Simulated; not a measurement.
```yaml
crystal:
  lattice:
    - [5.37564, 0.00000, 0.00000]
    - [0.00000, 5.37564, 0.00000]
    - [0.00000, 0.00000, 3.80416]
  atoms:
    - { symbol: Sr, position: [0.50000, 0.00000, 0.50000] }
    - { symbol: Sr, position: [0.00000, 0.50000, 0.50000] }
    - { symbol: Co, position: [0.00000, 0.00000, 0.00000] }
    - { symbol: Cu, position: [0.50000, 0.50000, 0.00000] }
    - { symbol: O, position: [0.75717, 0.24283, 0.00000] }
    - { symbol: O, position: [0.24283, 0.75717, 0.00000] }
    - { symbol: O, position: [0.00000, 0.00000, 0.50000] }
    - { symbol: O, position: [0.50000, 0.50000, 0.50000] }
    - { symbol: O, position: [0.75717, 0.75717, 0.00000] }
    - { symbol: O, position: [0.24283, 0.24283, 0.00000] }
```

Spin-polarised, with starting moments of sign Sr0 Sr0 Co+ Cu0 O+ O+ O0 O0 O+ O+.

Level of theory: plane-wave PAW DFT at the PBEsol level (unnamed code 420 eV), without spin-orbit coupling. Γ-centred 9×9×12 mesh, Fermi–Dirac width 0.05 eV.

Problem. Predict the band gap and largest site moment.

Solution. 
* **Band gap**: zero
* **Largest site moment**: 1.69 μB

These are small ordered cells, not random alloys; other orderings at the same x differ. No phonon test of stability was made. No Hubbard U is applied and the magnetic state is the run's own (Sr2CoCuO6 ferromagnetic); other magnetic orders, which need larger cells, were not tried and can change the gap. The cell was made from SrCoO3 by this change: x(Cu) = 0.5, 10 atoms, P4/mmm. Many cubic perovskites are stable only at high temperature; tilts and polar distortions were not tested.
